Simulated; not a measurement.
What non-magnetic does to KFe2Se2

Consider KFe2Se2 (space group I4/mmm, No. 139; a = 3.676 Å, c = 14.643 Å; ferromagnetic; a cell from a computed database, its experimental status unchecked).

It is then changed as follows: the non-magnetic state is imposed and the cell is relaxed again.

All numbers come from PBEsol/PAW, scalar-relativistic without spin-orbit coupling. k-mesh 15×15×15 (Γ-centred); smearing 0.05 eV (Fermi–Dirac), for the changed cell.

```tsv
quantity	base	changed	shift
volume per atom	19.79 Å³	18.60 Å³	-1.195 Å³
lattice parameter a	3.676 Å	3.771 Å	+0.0943 Å
c/a ratio	3.983	3.469	-0.514
space group (of the atoms, moments ignored)	I4/mmm (No. 139)	I4/mmm (No. 139)	–
shortest interatomic distance	2.445 Å	2.285 Å	-0.1595 Å
energy relative to the base (σ→0) (to 0.01 eV only: unlike meshes or grids)	0.00 eV/atom	-0.03 eV/atom	-0.03 eV/atom
band gap	zero	zero	–
```

Other magnetic orders, which the real material may have, were not ruled out. Stability against distortions was not tested. Spin-polarised in the final run: base; the other runs are not.
